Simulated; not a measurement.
The reference is ZnTe in the zinc blende structure (space group F-43m, No. 216; a = 6.113 Å).

The other end (x = 1) is CdTe in the zinc blende structure (space group F-43m, No. 216): 35.25 Å³/atom, gap 1.17 eV.

The values are results of r2SCAN, no spin-orbit coupling, not measurements.

Base values:

| Quantity | Value |
|---|---|
| Valence-band top at Γ | 0.00, 0.00, 0.00 eV |
| Band gap | 1.79 eV |
| Volume per atom | 28.56 Å³ |

One thing is altered: Cd replaces 25.0 % of the Zn, ordered in a cell of 8 atoms (starting symmetry Cm) and fully relaxed.

Tabulated Pauling electronegativity and covalent radius: Zn 1.65, 1.22 Å; Cd 1.69, 1.44 Å.

Starting cell:

```
CELL_PARAMETERS angstrom
      0.00000    -3.11523    -3.11523
     -3.11523    -3.11523     6.23047
     -6.23047     3.11523    -3.11523
ATOMIC_POSITIONS crystal
  Te 0.31250 0.62500 0.43750
  Te 0.81250 0.62500 0.93750
  Te 0.06250 0.12500 0.68750
  Te 0.56250 0.12500 0.18750
  Zn 0.00000 0.00000 0.00000
  Cd 0.50000 0.00000 0.50000
  Zn 0.75000 0.50000 0.25000
  Zn 0.25000 0.50000 0.75000
```

**Question.** What does the calculation give for the mean first-shell distances, valence-band top at Γ, mixing energy, band gap and volume per atom after the change?

**Answer.** The mean first-shell distances comes out as Zn–Te 2.661 Å (end compound 2.647 Å), Cd–Te 2.804 Å (end compound 2.840 Å); the valence-band top at Γ (three highest levels, from the VBM) changes from 0.00, 0.00, 0.00 eV to 0.00, -0.04, -0.07 eV; the mixing energy comes out as +11 meV/atom; the band gap falls by 0.30 eV (1.79 eV → 1.49 eV); the volume per atom increases by 1.58 Å³ (28.56 Å³ → 30.14 Å³).

These are small ordered cells, not random alloys; other orderings at the same x differ. With Te present, leaving out spin-orbit coupling can change the band edges. Whether these cells are dynamically stable was not tested.
